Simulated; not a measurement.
**Cu interstitial in zinc-blende BP**

All values below come from PBE, PAW (plane waves to 420 eV). The supercell holds 64 host sites (2×2×2 repeats of the unit cell), with a 2×2×2 shifted k-point sampling for the final energies. Site at the start: void with 4B nearest. Charged cells carry a point-charge image correction with potential alignment at far atoms. Dielectric constants: PBE linear response of the host. Host gap at this level: 1.25 eV. A cell of this size leaves errors of a few tenths of an eV. The semilocal functional narrows the gap, so deep levels can fall outside it. Spin–orbit coupling is left out, and no Hubbard U is applied to the open shells. Each state is the lowest found from its start.

The name describes the start; the neighbours show where the added atom ended.

```csv
charge,moment (μB),largest move off a lattice site (Å),neighbours of the added atom at the end (Å),image correction with alignment (eV)
+2*,quenched,0.10,"B 2.04, B 2.06, B 2.06, B 2.06",–
+1,not spin-polarised,0.09,"B 2.06, B 2.06, B 2.06, B 2.06",0.56
0*,fractional,0.09,"B 2.06, B 2.06, B 2.06, B 2.06",–
```

* At this level the carrier isn't localised at the defect: at charge +2 holes occupy the valence band; at charge 0 electrons occupy the conduction band. Such a state is shallow or no state of the defect, and this cell gives it no level.

Starting moments that weren't kept: charge +2 began with 1 μB and ended with 0.0.

No other site or start that was run ended lower by more than 0.1 eV.

Flagged in the runs: a doubtful potential alignment.
